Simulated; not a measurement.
Band offset of CsPbCl3/CsPbBr3 (001) on CsPbBr3 by the potential line-up, from a (001) superlattice of 4 unit cells of CsPbCl3 and 4 of CsPbBr3 (both in the cubic perovskite type), in-plane lattice that of CsPbBr3; the last plane of CsPbBr3 is replaced by that of CsPbCl3, so both interfaces are alike; the cell holds Cs8Cl14Pb8Br10 (CsPbCl3 and CsPbBr3 held in this type, which need not be the stable form; untilted and non-polar, as the cell's symmetry holds it, where a distortion can lie lower). Offsets are the edge of CsPbBr3 less that of CsPbCl3.

Values marked by level come from PBE (plane waves to 420 eV, PAW); HSE06 (plane waves to 420 eV, PAW). Geometries and values that name no level are of the first. Scalar-relativistic, without spin–orbit coupling; it would lower the conduction edges (lead 6p states) strongly and narrow both gaps. Its k-point mesh 4×4×1, Fermi–Dirac width 0.01 eV. HSE06 ran on meshes of its own (4×4×4); its edges and gaps are taken over the mesh and over extra points off it, mostly where PBE has its edges.

```tsv
quantity (eV)	CsPbCl3	CsPbBr3
valence edge over the bulk's mean potential (HSE06)	-1.045	0.192
conduction edge over the same (HSE06)	2.017	2.596
```

In the superlattice the mean electrostatic potential energy in CsPbBr3 lies -0.651 eV against that in CsPbCl3 (PBE).

**Question.** Work out the offsets and the type of alignment.

**Answer.** Valence: 0.192 − (-1.045) + (-0.651) = +0.59 eV. Conduction: 2.596 − (2.017) + (-0.651) = -0.07 eV. At this level the junction is type I (straddling), but the conduction offset is so small that spin–orbit coupling could change its sign, and the type with it.
